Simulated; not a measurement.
A stack in vacuum: Y-slab (1×1) on PtS2 (1×1), started at antiparallel, no shift (PtS2 octahedral (1T); facing atoms over hollows or bridges; layers strained to one cell); the local minimum reached from a spacing of 2.9 Å, and another start can end elsewhere.

These are PBE+D3(BJ) (plane waves to 420 eV, PAW) values and carry that method's errors. Spin–orbit coupling is left out. Its k-point mesh 15×15×1, Fermi–Dirac width 0.05 eV. A dipole correction is on.

Question: Predict its spacing, binding and band alignment.

Answer: 
- gap between facing atomic planes = 1.97 Å
- step of the vacuum level across the stack (top less bottom) = -1.71 eV
- in-plane strain of Y-slab against the same thin slab relaxed alone = -0.1 %
- interaction energy of the frozen layers = -149.0 meV/Å²
- interaction energy without the D3 term at this geometry = -102.1 meV/Å²
- work functions of the lower and upper faces = 5.03 and 3.32 eV
- estimate of the barrier from a rigid shift of the sheet's edges = withheld, since binding this strong or this close can mix the sheet's bands with the metal's
- work function of the free Y-slab face = 3.33 eV
- electron barrier by the Schottky–Mott rule, from the layers frozen as in the stack = -1.29 eV
